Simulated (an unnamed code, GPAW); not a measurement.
An unnamed-code input for a self-consistent single point of Fe3PdN (Pm-3m, 5 atoms in the cell) (DFT, PBEsol, plane waves, PAW files made with PBE):

Unnamed-code input:
```yaml
crystal:
  lattice:
    - [3.850230, 0.000000, 0.000000]
    - [0.000000, 3.850230, 0.000000]
    - [0.000000, 0.000000, 3.850230]
  atoms:
    - { symbol: Fe, position: [0.500000, 0.000000, 0.500000], spin: 4.0 }
    - { symbol: Fe, position: [0.000000, 0.500000, 0.500000], spin: 4.0 }
    - { symbol: Fe, position: [0.500000, 0.500000, 0.000000], spin: 4.0 }
    - { symbol: Pd, position: [0.000000, 0.000000, 0.000000] }
    - { symbol: N, position: [0.500000, 0.500000, 0.500000] }
basis:
  ecutwfc: 420.0
kpoints:
  mp_grid: { grid: [6, 6, 6] }
hamiltonian:
  xc: pbesol
  pseudopotentials: { paw: { folder: ./paw }, kind: paw }
magnetization:
  spin_polarized: true
scf:
  occupations: { method: fermi_dirac, width: 0.05 }
output:
  forces: true
  eigenvalues: true
  stress: true
```

Problem. Write the same calculation as an input for GPAW.

Solution. This is the input that was run; spellings and numerical settings could be chosen otherwise.

```python
from ase import Atoms
from ase.units import GPa
from gpaw import GPAW, PW, FermiDirac

atoms = Atoms(['Fe', 'Fe', 'Fe', 'Pd', 'N'],
              cell=[[3.850230, 0.000000, 0.000000],
                    [0.000000, 3.850230, 0.000000],
                    [0.000000, 0.000000, 3.850230]],
              positions=[[1.925115, 0.000000, 1.925115],
                         [0.000000, 1.925115, 1.925115],
                         [1.925115, 1.925115, 0.000000],
                         [0.000000, 0.000000, 0.000000],
                         [1.925115, 1.925115, 1.925115]],
              pbc=True)

atoms.set_initial_magnetic_moments([4.0, 4.0, 4.0, 0.0, 0.0])

calc = GPAW(spinpol=True,
            mode=PW(950),
            xc='PBEsol',
            kpts={'size': (6, 6, 6), 'gamma': True},
            occupations=FermiDirac(0.05),
            nbands=-11,
            symmetry={'symmorphic': False, 'tolerance': 0.0005},
            maxiter=100)

atoms.calc = calc

energy = atoms.get_potential_energy()
print('Energy (eV):', round(energy, 6))
forces = atoms.get_forces()
print('Forces (eV/Ang):')
print(forces.round(5))
stress = atoms.get_stress()
print('Stress (GPa, Voigt):', (stress / GPa).round(4))
```

Basis settings and potentials, where a program has them, do not carry over. This input uses DFT PBEsol, plane waves, GPAW PAW datasets PBEsol (made by gpaw-setup). Both were run: size of the net moment 1.62 μB/atom in the unnamed code and 1.62 in GPAW.

On the unnamed code: the starting cell comes from a database of computed structures (which also holds hypothetical and non-ambient phases and stackings), without a prior relaxation at this level. The magnetic order is the one reached from the typed start; others were not searched systematically. With a pressure of about -9 GPa the cell is away from its equilibrium volume at this level.

On GPAW: the starting cell comes from a database of computed structures (which also holds hypothetical and non-ambient phases and stackings), without a prior relaxation at this level. The magnetic order is the one reached from the typed start; others were not searched systematically.
